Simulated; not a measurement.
A 53-atom cell of Mo vacancy + Nb on the Mo site in bcc Mo, charge 0, off equilibrium (a step of a relaxation). Computed with PBE, PAW (plane waves to 420 eV). 4×4×4 shifted k-points, no spin polarisation. The relaxation began from host sites. No random moves were made, so the site's symmetry is held.

```
53
Lattice="9.482 0.000 0.000 0.000 9.482 0.000 0.000 0.000 9.482" Properties=species:S:1:pos:R:3 pbc="T T T"
Nb     1.580     1.580     1.580
Mo     0.000     0.000     3.161
Mo     1.580     1.580     4.741
Mo     0.000     0.000     6.322
Mo     1.580     1.580     7.902
Mo     0.000     3.161     0.000
Mo     1.580     4.741     1.580
Mo     0.000     3.161     3.161
Mo     1.580     4.741     4.741
Mo     0.000     3.161     6.322
Mo     1.580     4.741     7.902
Mo     0.000     6.322     0.000
Mo     1.580     7.902     1.580
Mo     0.000     6.322     3.161
Mo     1.580     7.902     4.741
Mo     0.000     6.322     6.322
Mo     1.580     7.902     7.902
Mo     3.161     0.000     0.000
Mo     4.741     1.580     1.580
Mo     3.161     0.000     3.161
Mo     4.741     1.580     4.741
Mo     3.161     0.000     6.322
Mo     4.741     1.580     7.902
Mo     3.161     3.161     0.000
Mo     4.741     4.741     1.580
Mo     3.161     3.161     3.161
Mo     4.741     4.741     4.741
Mo     3.161     3.161     6.322
Mo     4.741     4.741     7.902
Mo     3.161     6.322     0.000
Mo     4.741     7.902     1.580
Mo     3.161     6.322     3.161
Mo     4.741     7.902     4.741
Mo     3.161     6.322     6.322
Mo     4.741     7.902     7.902
Mo     6.322     0.000     0.000
Mo     7.902     1.580     1.580
Mo     6.322     0.000     3.161
Mo     7.902     1.580     4.741
Mo     6.322     0.000     6.322
Mo     7.902     1.580     7.902
Mo     6.322     3.161     0.000
Mo     7.902     4.741     1.580
Mo     6.322     3.161     3.161
Mo     7.902     4.741     4.741
Mo     6.322     3.161     6.322
Mo     7.902     4.741     7.902
Mo     6.322     6.322     0.000
Mo     7.902     7.902     1.580
Mo     6.322     6.322     3.161
Mo     7.902     7.902     4.741
Mo     6.322     6.322     6.322
Mo     7.902     7.902     7.902
```

### Question
Which atoms (counted from 1) feel the largest forces, and how much energy is released by the end of this relaxation?

### Answer

```tsv
atom	Fx	Fy	Fz	size (eV/Å)
Nb1	-0.42	-0.42	-0.42	0.72
Mo26	0.23	0.23	0.23	0.40
Mo12	0.00	0.39	0.00	0.39
Mo4	0.00	0.00	0.39	0.39
Mo36	0.39	0.00	0.00	0.39
```
Relaxation lowers the energy by 0.089 eV.
